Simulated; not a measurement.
# C on the N site (C_N) (epsilon TaN host)

These are PBE, PAW (plane waves to 420 eV) values and carry that method's errors. Details: 72-site cell; 4×4×4 Γ-centred k-points; start: the N site; no spin–orbit coupling; finite-size errors of tenths of an eV; the relaxation kept the symmetry of the starting site; flagged in the runs: a host that isn't quite at rest in this cell.

Neighbours after relaxation, in Å: of the C atom: Ta 2.08, Ta 2.16, Ta 2.16, Ta 2.16, Ta 2.16.

Formation energies E_f are those of the neutral cell. Chemical conditions: Ta-rich (Δμ(N) = -1.91 eV, Δμ(C) = -1.03 eV, bounded by Ta2N (P-31m), Ta2C (P-3m1); only phases computed here count, gases as isolated molecules at 0 K). Reference phases: C: graphite, N: N2 molecule in a box.

| charge | moment (μB) | point group | largest move off a lattice site (Å) | E_f, Ta-rich (eV) |
|---|---|---|---|---|
| 0 | not spin-polarised | C2v | 0.02 | 0.27 |

Point groups are those of the whole cell at tolerances of 0.03 and 0.1 Å ("near" where only the looser one holds); none is given for unsettled states.

Flagged in the runs: a host that isn't quite at rest in this cell.

All states together cost roughly 70 core-minutes.
